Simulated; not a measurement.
Consider BeS in the zinc blende structure (space group F-43m, No. 216).

```
CELL_PARAMETERS angstrom
      0.00000     2.43806     2.43806
      2.43806     0.00000     2.43806
      2.43806     2.43806     0.00000
ATOMIC_POSITIONS crystal
  Be 0.00000 0.00000 0.00000
  S  0.25000 0.25000 0.25000
```

Cartesian axes are those of the cell as printed.

The values are results of plane-wave PAW DFT at the PBE level (unnamed code 420 eV), no spin-orbit coupling, not measurements.

For the base:

| Item | Value |
|---|---|
| Electron mass | 0.84 mₑ along k, 0.29 mₑ across (at X) |
| Band gap | 3.15 eV |

One thing is altered: uniaxial strain ε_zz = −3.00 %, all other strain components held at zero; the atoms relax in the strained cell.

Question: Predict the new stress, energy relative to the base, electron mass and band gap.

Answer: The stress (xx, yy, zz, yz, xz, xy; compression positive) is (2.04, 2.04, 4.87, 0.00, 0.00, 0.00) GPa; the energy goes up by 6.5 meV/atom; the electron mass goes from 0.84 mₑ along k, 0.29 mₑ across (at X) to 0.78 mₑ along k, 0.29 mₑ across (at X); the band gap decreases by 0.33 eV (3.15 eV → 2.82 eV).

Masses are band curvatures over ±0.01 Å⁻¹ around the edge. Along k means along the line from Γ to the band edge. Whether these cells are dynamically stable was not tested.
